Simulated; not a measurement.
Step 9 of a relaxation of a melt-quenched model of amorphous C$_{36}$B$_{24}$. It is a model cell: composition and starting density were chosen by hand, and all elements were melted together.

```
B2C3
1.0
    8.11468     0.00000     0.00000
    0.00000     8.11468     0.00000
    0.00000     0.00000     8.11468
C B
36 24
Direct
  0.39477   0.06471   0.15046
  0.80309   0.25662   0.15313
  0.03059   0.10348   0.37493
  0.65270   0.38160   0.47389
  0.85096   0.28928   0.86003
  0.14756   0.67331   0.59877
  0.83778   0.25634   0.68904
  0.21763   0.02390   0.63150
  0.58538   0.52725   0.17730
  0.60927   0.21797   0.42427
  0.89791   0.56297   0.03412
  0.56451   0.07320   0.13312
  0.33113   0.09499   0.98513
  0.61954   0.09604   0.96129
  0.63507   0.90794   0.86918
  0.48504   0.12069   0.49151
  0.45758   0.12864   0.86173
  0.35857   0.90902   0.64156
  0.76575   0.20810   0.97838
  0.96658   0.86767   0.82319
  0.27339   0.42171   0.06562
  0.17931   0.06074   0.44759
  0.95851   0.44046   0.43978
  0.15102   0.32257   0.97464
  0.16849   0.15628   0.92876
  0.37702   0.57179   0.41338
  0.65007   0.81537   0.48163
  0.82056   0.09587   0.63815
  0.51584   0.58883   0.87738
  0.83021   0.61284   0.68090
  0.54345   0.70229   0.14728
  0.04416   0.41345   0.29567
  0.25889   0.67027   0.30311
  0.93128   0.73605   0.35735
  0.80197   0.85956   0.40753
  0.49288   0.59982   0.70700
  0.79854   0.94974   0.76966
  0.11941   0.73637   0.41812
  0.65072   0.68238   0.62434
  0.96361   0.61238   0.51929
  0.47798   0.90650   0.47762
  0.88706   0.68342   0.88378
  0.44311   0.49269   0.02276
  0.00056   0.72885   0.70164
  0.67474   0.15871   0.25507
  0.34748   0.03215   0.34111
  0.97801   0.23732   0.24184
  0.75226   0.44680   0.11336
  0.97775   0.40556   0.94653
  0.53510   0.48755   0.36020
  0.59615   0.74334   0.97004
  0.33066   0.59453   0.59683
  0.46290   0.93342   0.79151
  0.81884   0.41519   0.57805
  0.41882   0.77193   0.28351
  0.10120   0.01813   0.80259
  0.40406   0.12265   0.67036
  0.86823   0.03553   0.46252
  0.19988   0.50818   0.22092
  0.95091   0.60241   0.21498
```

All values below come from PBE, scalar-relativistic without spin-orbit coupling (plane waves to 420 eV, PAW). Sampling: one k-point at (1/4, 1/4, 1/4); Fermi-Dirac width 0.05 eV; no spin polarisation.

**Question.** Give the forces on the atoms.

**Answer.** 
```csv
atom,Fx,Fy,Fz
C1,0.13,-0.07,0.12
C2,0.07,-0.14,-0.12
C3,0.06,0.07,0.13
C4,-0.03,0.54,0.23
C5,0.10,0.08,-0.14
C6,0.17,-0.28,0.21
C7,0.01,0.01,0.13
C8,0.14,0.27,0.08
C9,0.14,-0.10,-0.31
C10,0.15,-0.29,-0.15
C11,0.14,0.06,0.04
C12,-0.28,-0.03,-0.13
C13,-0.06,0.03,-0.20
C14,0.08,-0.16,0.07
C15,0.10,-0.11,0.00
C16,-0.24,0.13,0.19
C17,-0.13,0.09,0.16
C18,-0.02,-0.06,-0.04
C19,-0.07,-0.08,-0.04
C20,0.05,-0.02,-0.03
C21,-0.07,0.03,-0.14
C22,-0.15,-0.50,-0.22
C23,0.11,0.07,-0.11
C24,-0.12,0.02,0.00
C25,0.13,-0.06,0.15
C26,-0.31,-0.25,0.16
C27,-0.10,-0.23,-0.10
C28,0.28,-0.12,0.18
C29,-0.14,0.08,-0.39
C30,0.10,0.07,0.11
C31,-0.06,-0.20,0.01
C32,-0.32,-0.17,0.06
C33,-0.01,0.39,0.14
C34,-0.11,0.01,0.08
C35,0.08,-0.11,-0.04
C36,-0.28,0.15,0.04
B37,0.07,0.20,0.04
B38,0.20,0.31,-0.25
B39,0.14,-0.70,-0.11
B40,-0.06,0.18,-0.01
B41,-0.18,0.00,-0.07
B42,-0.23,-0.10,-0.12
B43,0.06,0.00,0.24
B44,0.22,-0.20,-0.07
B45,0.17,0.21,0.06
B46,-0.10,0.34,0.30
B47,0.28,0.21,0.13
B48,-0.03,0.02,0.12
B49,-0.06,-0.11,0.02
B50,0.22,0.22,0.19
B51,-0.01,0.24,-0.11
B52,0.06,0.53,-0.09
B53,-0.04,0.05,0.11
B54,-0.21,-0.02,-0.19
B55,0.03,0.07,0.05
B56,-0.27,0.07,-0.13
B57,-0.04,-0.25,-0.32
B58,0.04,0.11,-0.20
B59,0.17,-0.32,0.12
B60,0.03,-0.17,0.14
```
(forces in eV/Å)
